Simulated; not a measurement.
Consider this model of amorphous Si30N45P3.

```
N15PSi10
1.0
    9.62693    -0.05815    -0.09913
   -0.05815     9.79240    -0.01409
   -0.09913    -0.01409     9.52838
Si N P
30 45 3
Cartesian
  0.97806   8.56159   5.87952
  2.55040   6.20904   2.22060
  1.70956   0.35789   7.63759
  8.70815   0.96302   3.79093
  3.39581   4.60963   9.37663
  1.79267   1.51640   5.09497
  0.06684   7.84062   3.14294
  4.92403   0.27331   1.42373
  2.56899   9.15614   3.13950
  7.02307   6.52591   6.19221
  7.82072   1.99044   8.59446
  9.06547   4.06073   6.97070
  5.27991   7.78835   3.38199
  8.27225   9.08261   8.05560
  4.55146   2.84244   5.20800
  4.23502   5.46971   6.61147
  6.81719   1.90466   6.03948
  8.65405   0.47823   1.28091
  0.88855   4.07528   0.63810
  6.67289   4.53798   0.56406
  6.75623   8.91214   5.66022
  1.83171   3.64183   7.24718
  7.35999   7.63628   1.17077
  0.02054   5.59436   5.13934
  6.45314   2.61010   2.82011
  5.48674   9.35990   8.09743
  4.95015   2.30904   8.63281
  3.24079   2.15416   1.62494
  3.81095   8.48939   5.72483
  1.30941   3.52066   3.57824
  9.22153   1.45496  -0.00212
  3.12648   0.35825   1.80003
  9.44710   4.67877   3.54081
  7.08108   0.52649   7.87046
  5.05698   7.91888   8.86625
  8.28342   5.37895   6.11392
  7.77281   1.55733   2.44598
  8.07816   2.69949   7.00227
  6.49334   3.00392   9.23789
  5.01384   1.93783   2.10393
  1.71565   7.71064   2.51260
  4.03909   8.83899   4.02231
  3.53750   6.73313   5.61626
  0.88615   4.34917   5.98726
  5.18467   9.22439   6.39676
  0.28889   7.31442   4.88888
  2.29390   5.09704   3.60319
  8.37508   6.77591   2.38263
  6.84928   4.36074   2.32322
  1.94586   1.87619   6.88344
  8.22790   8.81369   0.27892
  7.55417   7.97794   6.92220
  5.92963   8.58199   1.96958
  3.01689   2.47372   4.42862
  0.60697   3.91395   8.43266
  2.23127   5.38111   0.74516
  5.76374   5.87584   7.24561
  4.24242   6.38761   2.94629
  3.59680   2.90273   0.00969
  0.38934   2.12656   4.31883
  8.94444   4.46792   0.95973
  5.02964   5.27511   0.15035
  0.16640   9.31484   7.31113
  6.42977   7.44028   4.70774
  4.46937   4.58070   5.16425
  1.70157   3.01167   1.90480
  7.66464   0.51533   5.14831
  1.61680   9.62786   4.60305
  3.18264   4.65156   7.65012
  9.18570   9.41714   2.74581
  5.15542   2.33229   6.82406
  7.15974   6.26131   0.08071
  2.49580   8.85797   6.82646
  6.13180   2.57234   4.53668
  4.84396   0.65660   9.22276
  3.63716   5.66548   4.30339
  8.43196   5.03983   2.34628
  5.63684   6.48258   8.81427
```

Methods: PBE, scalar-relativistic without spin-orbit coupling; r2SCAN, scalar-relativistic without spin-orbit coupling; HSE06, scalar-relativistic without spin-orbit coupling. Neutral PBE cell, which sets geometry, pressure and energy: sampling: a 2×2×2 Γ-centred mesh; Fermi-Dirac width 0.02 eV; no spin polarisation. Exact exchange is cut at the faces of this 10 Å cell, which leaves hybrid gaps a finite-size error.

Preparation: random packing, a CHGNet melt and quench, and a DFT relaxation. N atoms were pushed apart under 1.9 Å during the dynamics, to hinder bonds among them. The hot cell started wider than the set density and was brought back towards it in steps. It is the lowest in DFT energy of 2 quenches. It is a model cell: composition and starting density were chosen by hand, and all elements were melted together. No dispersion term was used. Its density started from a set value of 2.90 and ended at 2.90 g/cm³. The simulated quench (nominally 380 K/ps over its main leg) is rapid and tends to freeze in more defects than a deposited or slowly cooled glass has. One small periodic cell is one sample of the glass; other quenches scatter about these values. The volume was held where the preparation left it and the shape relaxed.

Task: Give the pressure, the energy against reference phases and the spacing of the highest filled and lowest empty levels.

Result: 
| Quantity | Value |
|---|---|
| Pressure on a 2×2×2 Γ-centred mesh | -1.85 GPa |
| Largest force and stress component on that mesh (the relaxation ran on the zone centre alone) | 0.14 eV/Å and 2.0 GPa |
| Energy relative to beta Si3N4 + P3N5 (C2/c) (lowest mix at this level among the phases computed, not always the ambient ones) | 0.339 eV/atom |
| Gap between localised states on a 2×2×2 Γ-centred mesh (PBE) | 0.65 eV |
| Gap between localised states at the zone centre (PBE) | 0.66 eV |
| Gap between localised states at the zone centre (r2SCAN) | 0.83 eV |
| Gap between localised states at the zone centre (HSE06) | 1.57 eV |
| Distance between the nearest levels spread over more than a fifth of the atoms or a third of the atoms of their main element (six at least) (PBE, zone centre) | 3.29 eV |

Task: At PBE and the zone centre, how localised are the states just below and above the Fermi level (participation number: the atoms over which a state spreads)?

Result: The highest filled state is spread over 6.4 atoms' worth, largest on N31, with weights by element (charge in smoothed Voronoi cells) N 0.90, Si 0.10, P 0.00. The lowest empty state is spread over 4.2 atoms' worth, largest on Si3, with weights by element (charge in smoothed Voronoi cells) Si 0.55, N 0.45, P 0.00.

At PBE the levels at both edges of the gap are localised (band-tail or defect states), and the nearest spread-out levels lie 3.3 eV apart at the zone centre.

Bonds are counted up to Si-Si 2.60 Å, Si-N 2.08 Å, Si-P 2.55 Å, N-N 1.70 Å, N-P 2.14 Å, P-P 2.50 Å. Two cations that share two anions don't count as bonded, nor two that share one unless they lie closer than Si-Si 2.38 Å, Si-P 2.33 Å, P-P 2.29 Å.

Added carriers, by PBE, scalar-relativistic without spin-orbit coupling on the zone centre alone. Charged cells keep the cell fixed and stand in a uniform background, with no image correction, at a width of 0.01 eV; where the count is odd the moment is locked at 1 μB, unless the neutral cell bore moments. Each starts from the undistorted neutral geometry alone. PBE's self-interaction favours spread-out carriers, so it can miss traps that a hybrid finds.

Task: What happens at PBE when the cell takes an extra electron and the atoms relax?

Result: Relaxation lowers the charged cell by 0.45 eV. The largest moves are Si3 0.17 Å, N73 0.06 Å, N31 0.06 Å, Si22 0.05 Å. The level that holds the added charge spreads over 5.1 atoms' worth, most on Si3 (weight 0.42): a localised (trapped) carrier, which neighbours of that atom can share. No bond crosses its cut-off with a change of over 0.15 Å. Made neutral again at that geometry, the cell lies +0.29 eV from the neutral start (a closed shell was imposed there, with levels 0.17 eV apart, so this is an upper bound).

Task: What happens at PBE when the cell takes a hole and the atoms relax?

Result: Relaxation lowers the charged cell by 0.16 eV. The largest moves are N31 0.14 Å, N34 0.09 Å, Si18 0.09 Å, Si3 0.07 Å. The level that was emptied spreads over 5.7 atoms' worth, most on N31 (weight 0.39): a localised (trapped) carrier, which neighbours of that atom can share. No bond crosses its cut-off with a change of over 0.15 Å. Made neutral again at that geometry, the cell lies +0.25 eV from the neutral start (a closed shell was imposed there, with levels 0.32 eV apart, so this is an upper bound).

A PBE run started with 1 μB on atoms that lack a bond or may hold spare charge lost its moments; other starts weren't tried.
